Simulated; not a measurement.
# ScCuO2 under a change: pressure 3 GPa

Base system: ScCuO2 (space group P6_3/mmc, No. 194; a = 3.203 Å, c = 11.284 Å).

Now apply this change: a hydrostatic pressure of 3 GPa.

The values are results of PBEsol (PAW; 420 eV plane waves; no spin-orbit coupling), not measurements. Settings: 12×12×3 k-points, 0.05 eV Fermi–Dirac smearing.

The volume per atom drops by 0.25 Å³ (12.53 Å³ → 12.28 Å³) and the density increases by 0.10 g/cm³ (4.65 g/cm³ → 4.75 g/cm³). The lattice parameter a decreases by 0.029 Å to 3.174 Å and the c/a ratio rises by 0.024 (3.523 → 3.547). The shortest interatomic distance falls by 0.008 Å, from 1.811 Å to 1.803 Å and the enthalpy H = E + PV relative to the base's energy amounts to +0.23 eV/atom. The band gap decreases by 0.015 eV (2.33 eV → 2.31 eV) and the gap character remains direct at M. The mean gap deformation potential ΔEg/Δln V is +0.7 eV and the width of the top valence band goes up by 0.03 eV, from 0.60 eV to 0.63 eV.

Final structure:

```
CELL_PARAMETERS angstrom
      3.17388     0.00000     0.00000
     -1.58694     2.74866     0.00000
      0.00000     0.00000    11.25897
ATOMIC_POSITIONS crystal
  Sc 0.00000 0.00000 0.00000
  Sc 0.00000 0.00000 0.50000
  Cu 0.66667 0.33333 0.75000
  Cu 0.33333 0.66667 0.25000
  O  0.33333 0.66667 0.41016
  O  0.66667 0.33333 0.58984
  O  0.66667 0.33333 0.91016
  O  0.33333 0.66667 0.08984
```

Load acts through the strain it causes; cell and atoms are relaxed under it. No phonon test of stability was made. No Hubbard U is applied. The final runs are not spin-polarised.
